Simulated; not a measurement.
A frame of ab initio MD of hydrogenated amorphous silicon (Si₁₃₆H₁₀) on the last leg of its preparation, 160 fs into this leg, kinetic temperature 842 K, at a set volume. The leg ends with this frame and started with fresh velocities, so the frame isn't in equilibrium. It is a model cell: composition and starting density were chosen by hand, and all elements were melted together.

```
H5Si68
1.0
   13.98296     0.00000     0.00000
    0.00000    13.98296     0.00000
    0.00000     0.00000    13.98296
Si H
136 10
Cartesian
  8.86208   7.18113  -0.25056
  1.18937   0.60209  11.75528
  1.39527   7.22491   7.23412
  2.65756   4.49913   5.77180
  2.17961   7.55446   0.40319
  4.73688   4.70860   0.23138
  4.27563   5.91785   3.16880
  2.29222   4.30413   3.38289
 10.92856   9.63989   2.84707
  0.93602   9.63014   8.00545
  9.34663   5.39638   3.47669
  8.66714  13.12173  12.83177
  4.57111   7.28666   0.24227
 13.23516   1.12974   8.60425
  9.26590   9.88242  12.64581
 11.57536  10.35438  10.14454
  3.97553  11.93049   9.17802
  2.40318   6.07122   9.07608
  3.96054   8.30214   6.36246
  3.89414  12.03071   5.53959
  9.74806   0.71034  10.36270
  0.52412  11.14242   2.31411
 11.11310   5.47121  10.71035
  4.86252   9.34375   2.86898
  8.14316   4.05011   5.50690
  9.25936   1.45370  12.55391
  7.05093   8.78203   8.80221
  8.29722   1.58721   5.23433
  7.91778   8.09359  11.47954
  1.07528   5.43123   1.02029
 13.00529   9.90144  13.37196
  7.20276  12.08644  11.13178
  9.40643  11.54507  14.41003
 10.83149   3.67347   6.18878
 13.34218   5.52110   3.77399
  4.12708   7.52813  11.82990
  2.26803  12.60551  11.63631
 13.27181   6.49769   8.07116
  5.54276  11.55910   2.09032
  4.64607   9.81738  12.07707
  2.10626   1.94551  13.37688
  1.58660   6.91136  11.56236
 14.04606   3.25618   3.60979
  8.57104  11.14565   9.40768
  4.82956   2.86504   2.27516
  2.42310  10.44665   6.14740
  3.73911  12.76852   1.36341
  0.82768   1.51660   5.25855
  1.09604   9.66347  14.48259
  5.53018   5.95288  10.72392
  6.09975   4.49650   3.92972
  4.47077   2.69683   8.97141
  2.81056   4.27555  12.66711
 11.93018   3.16706   0.24292
 11.79714   0.75660   5.30239
 10.92554   0.36262   7.62836
  6.64970   5.79502   0.48785
  9.95230  12.31897  10.77366
  6.81903   4.84143  12.29769
  1.55272  11.50078   9.13558
 10.69581   7.59720   1.22139
  6.86832   6.16741   2.75879
  6.11514   1.13154  -0.14627
 12.00263   1.24911  10.67483
  2.75905  13.30291   3.75768
  4.72918   5.91384   5.50504
 13.00940   2.29829   6.53547
 11.71464   4.59687   8.73983
  0.82241  12.96775   5.55274
 12.29416  13.40338  12.38757
  1.55835   2.25843   1.75146
  4.00480   1.08931   0.82324
  4.27243   1.38019   4.03086
 11.55985   9.29584   6.97709
  3.65993   4.49410  10.27395
  7.02659   2.11097  12.05264
  8.18574   7.59814   5.69644
  4.48286  13.40939  11.25200
  0.26889   8.12866  10.09312
 10.74775   6.43784   7.30276
 12.23479  11.89809   0.75581
  7.11405  12.54072   3.73510
  5.83223  12.72526  13.04904
  7.64402   0.08200   9.61244
 10.26715   1.82000   3.93064
  6.54568   0.79029   3.95759
 12.90944   6.47470   1.63100
  4.35332  13.41063   7.52556
  6.28489   8.87716  13.26824
  8.96703   5.88478  11.75203
  1.28883   1.82035   9.56247
  6.82792   5.69700   6.59907
  5.89277   8.85190   5.08174
 14.29618   4.14389   9.24040
 13.16934   9.21714   2.02460
 12.42187   3.33703  11.79538
 10.54498   5.06773   1.21213
  2.93785   1.12836   7.99594
  0.18898  13.01809   7.85446
 12.96847  10.96306   8.17904
  3.20147   7.81587   2.74845
  9.42980   8.42878   7.67599
 11.21219   5.92384   4.95546
  2.00106   8.43015   5.00185
  7.06655  10.94570   0.34334
  0.24483  13.48930   0.07505
  9.31689   8.87766   9.87570
 -0.08065  10.63026  10.92469
  8.29323   3.93394   1.27660
  4.98821   9.87620   9.67743
  2.71328  11.10041  13.55408
 10.13434   0.25400   2.10062
  9.19396  11.94240   4.95187
  3.24018   2.24039   6.00601
 13.57393   0.81405   2.06003
 11.63592   8.29827   4.74217
  6.13950  11.24383   5.46135
  6.29347   6.62311   8.65215
  8.10086   7.85471   3.39511
  8.88965  13.64514   6.71553
  7.13312   1.85908   1.76849
  8.83744  10.12789   2.38158
 10.49366   2.50670   8.48432
  4.19676   7.86833   8.74760
  0.45539   4.77792  12.55845
 -0.08869   7.84062   4.03500
 11.15866  12.26223   3.21696
 11.61197   3.60164   2.79337
  0.16314   4.23260   6.88013
 11.52377   0.80343   0.26635
  5.67430   1.22643  10.23494
  6.90694  11.09158   7.76144
  6.74861  13.41473   7.60691
 11.19162   8.48874  13.05499
 11.65084   7.97854  10.84869
 13.01767  13.53536   4.01483
 11.38887  12.94170   8.20339
  9.79455  10.72138   5.58889
  8.73103  13.75773   1.55279
 13.44114  12.15223  11.14276
 13.27562   3.59110   0.67386
  1.39701  10.35679   3.32225
  5.26880   2.96970   7.82854
  8.93063   3.38793  -0.26230
  8.93371   2.75622   8.41240
  5.88305   8.66843   2.11132
```

Method: PBE, scalar-relativistic without spin-orbit coupling (plane waves to 420 eV, PAW). Sampling: the zone centre alone; Fermi-Dirac width 0.1 eV; no spin polarisation. One k-point is coarse where levels lie close to the Fermi energy, as here: forces can move by some tenths of an eV/Å on a denser mesh.

Question: List the forces that the calculation returns.

Answer: 
| atom | Fx | Fy | Fz |
|---|---|---|---|
| Si1 | -0.39 | -0.11 | 0.14 |
| Si2 | -1.03 | 0.77 | -0.54 |
| Si3 | -0.10 | 0.72 | -0.58 |
| Si4 | -0.45 | 0.13 | 0.39 |
| Si5 | -0.26 | -0.35 | 0.84 |
| Si6 | -2.01 | -0.95 | 0.24 |
| Si7 | 0.23 | -1.36 | -0.26 |
| Si8 | 0.17 | 0.11 | -1.12 |
| Si9 | 1.73 | -0.17 | 0.27 |
| Si10 | 0.70 | -1.43 | -0.36 |
| Si11 | -0.20 | -0.31 | 0.47 |
| Si12 | -0.03 | 0.39 | -0.79 |
| Si13 | 0.04 | -0.27 | -0.57 |
| Si14 | 0.27 | -0.38 | 0.15 |
| Si15 | 0.46 | -0.36 | -0.22 |
| Si16 | 0.21 | 0.62 | -0.06 |
| Si17 | -0.32 | -0.32 | 1.31 |
| Si18 | -0.32 | 0.66 | 0.86 |
| Si19 | 0.84 | -0.38 | 0.60 |
| Si20 | 0.67 | 1.05 | -0.20 |
| Si21 | 0.05 | -0.28 | 0.02 |
| Si22 | 0.39 | -0.04 | 0.14 |
| Si23 | -0.03 | 0.40 | 1.60 |
| Si24 | 0.69 | 1.27 | 1.13 |
| Si25 | 0.54 | -0.55 | -0.43 |
| Si26 | 0.01 | 0.21 | 0.43 |
| Si27 | -0.27 | 0.90 | 0.59 |
| Si28 | 0.17 | 0.63 | 0.66 |
| Si29 | -1.07 | -0.30 | 0.80 |
| Si30 | -0.15 | 0.31 | -0.47 |
| Si31 | 0.52 | 0.87 | -0.03 |
| Si32 | 0.05 | 0.59 | -0.41 |
| Si33 | 0.42 | -0.23 | -0.18 |
| Si34 | -0.32 | 0.41 | 0.18 |
| Si35 | -0.40 | 0.42 | 0.69 |
| Si36 | -1.03 | -0.50 | 0.27 |
| Si37 | 0.14 | -1.27 | -0.11 |
| Si38 | -0.30 | -0.06 | -0.15 |
| Si39 | 0.93 | -0.79 | 0.75 |
| Si40 | -1.53 | 1.04 | -0.61 |
| Si41 | 1.11 | 0.96 | 0.67 |
| Si42 | 0.53 | -0.75 | -0.01 |
| Si43 | -0.36 | -0.57 | -0.23 |
| Si44 | 0.11 | -0.91 | -0.39 |
| Si45 | 0.19 | 0.61 | -0.11 |
| Si46 | -1.24 | -0.97 | 0.45 |
| Si47 | -0.97 | 0.01 | -0.13 |
| Si48 | 1.14 | 0.21 | -0.02 |
| Si49 | 0.12 | -0.12 | -0.33 |
| Si50 | -0.57 | -0.23 | -0.10 |
| Si51 | -0.15 | -1.93 | 1.00 |
| Si52 | -1.08 | -0.49 | 0.80 |
| Si53 | 0.17 | -1.03 | -0.72 |
| Si54 | -0.84 | -0.19 | -0.67 |
| Si55 | -1.87 | 0.97 | 1.83 |
| Si56 | 0.05 | -1.26 | -0.85 |
| Si57 | 2.27 | 0.46 | 0.14 |
| Si58 | 1.30 | 0.00 | 0.55 |
| Si59 | 0.80 | -1.68 | -0.27 |
| Si60 | 1.02 | 1.11 | 1.42 |
| Si61 | 0.20 | -0.21 | 0.37 |
| Si62 | -0.53 | 0.12 | -1.11 |
| Si63 | -0.50 | -1.28 | 0.34 |
| Si64 | 0.76 | 0.00 | 0.10 |
| Si65 | 0.75 | 0.14 | 0.00 |
| Si66 | -1.10 | 0.21 | 0.42 |
| Si67 | -0.19 | -0.14 | 0.62 |
| Si68 | 0.44 | -0.52 | -1.13 |
| Si69 | 0.39 | 0.26 | -1.18 |
| Si70 | 0.33 | 0.14 | 0.23 |
| Si71 | 0.04 | 0.07 | 0.23 |
| Si72 | -0.95 | -0.10 | -0.63 |
| Si73 | -0.71 | -0.71 | 0.42 |
| Si74 | -0.22 | -0.13 | -0.46 |
| Si75 | 0.28 | -0.14 | 0.60 |
| Si76 | -0.28 | 2.01 | -1.01 |
| Si77 | -1.08 | -0.13 | 0.73 |
| Si78 | -0.09 | -0.30 | -0.74 |
| Si79 | -1.14 | 0.37 | -0.49 |
| Si80 | 0.95 | -0.49 | -0.14 |
| Si81 | 0.17 | -0.19 | -0.30 |
| Si82 | 0.00 | -1.03 | -0.03 |
| Si83 | 0.37 | 0.15 | 0.52 |
| Si84 | -0.71 | -0.50 | 0.68 |
| Si85 | -0.29 | 0.43 | -0.49 |
| Si86 | 0.22 | 0.45 | -0.83 |
| Si87 | 0.30 | 0.72 | 0.11 |
| Si88 | 0.40 | -0.41 | -1.28 |
| Si89 | 0.96 | -0.57 | 0.62 |
| Si90 | -0.33 | -0.12 | 0.21 |
| Si91 | -0.32 | 0.07 | 0.47 |
| Si92 | 0.41 | 0.06 | -0.51 |
| Si93 | 0.41 | 0.85 | -0.18 |
| Si94 | -0.13 | 0.03 | 0.24 |
| Si95 | -0.19 | -0.69 | 0.33 |
| Si96 | -0.03 | 1.46 | 0.31 |
| Si97 | -0.10 | -0.34 | -0.05 |
| Si98 | -0.15 | 1.09 | 0.59 |
| Si99 | -0.05 | 0.02 | 0.25 |
| Si100 | -1.31 | -0.74 | -0.19 |
| Si101 | -2.05 | 1.13 | -0.10 |
| Si102 | 0.48 | 0.06 | -1.70 |
| Si103 | 0.00 | -0.38 | 0.12 |
| Si104 | -0.29 | -0.15 | -0.91 |
| Si105 | -0.65 | -0.27 | 0.03 |
| Si106 | -0.34 | -0.28 | 0.01 |
| Si107 | 0.87 | 1.07 | 0.33 |
| Si108 | -0.31 | 0.22 | 0.40 |
| Si109 | 0.39 | -0.11 | -1.27 |
| Si110 | 0.43 | 0.22 | 0.43 |
| Si111 | 1.03 | 0.94 | -0.66 |
| Si112 | -0.14 | -0.90 | 0.17 |
| Si113 | 0.48 | 1.03 | -1.02 |
| Si114 | -1.15 | 0.14 | -0.91 |
| Si115 | 0.23 | 0.11 | -0.30 |
| Si116 | 0.31 | 0.54 | 0.58 |
| Si117 | -0.06 | -0.88 | 0.22 |
| Si118 | -0.34 | 0.02 | 0.37 |
| Si119 | 1.16 | 1.25 | -0.02 |
| Si120 | -0.32 | 0.51 | -1.31 |
| Si121 | -0.26 | 0.29 | 1.24 |
| Si122 | -2.05 | 0.03 | 0.13 |
| Si123 | -1.10 | 0.33 | -0.04 |
| Si124 | -0.52 | -0.85 | -1.11 |
| Si125 | 0.64 | 0.74 | 0.01 |
| Si126 | -0.30 | 0.04 | -0.28 |
| Si127 | -0.51 | -0.12 | -0.18 |
| Si128 | -0.07 | -0.49 | 0.64 |
| Si129 | 1.09 | 1.70 | -0.36 |
| Si130 | 0.01 | 0.60 | 0.21 |
| Si131 | 0.66 | 0.14 | 1.27 |
| Si132 | -0.32 | -0.78 | -0.35 |
| Si133 | -0.34 | 0.19 | -0.04 |
| Si134 | 0.05 | 0.31 | 0.03 |
| Si135 | 0.75 | -0.82 | -0.79 |
| Si136 | 1.71 | -1.94 | -1.23 |
| H137 | -0.31 | 0.59 | -0.24 |
| H138 | -0.30 | -0.50 | 0.14 |
| H139 | 0.45 | 0.29 | 0.35 |
| H140 | -0.07 | 0.01 | 0.31 |
| H141 | 0.69 | 0.15 | 0.32 |
| H142 | 0.14 | 0.35 | 0.17 |
| H143 | 1.20 | 0.76 | -1.16 |
| H144 | -0.38 | 0.06 | 0.96 |
| H145 | 0.69 | -0.02 | 0.13 |
| H146 | 0.95 | -0.50 | -0.74 |
(forces in eV/Å)
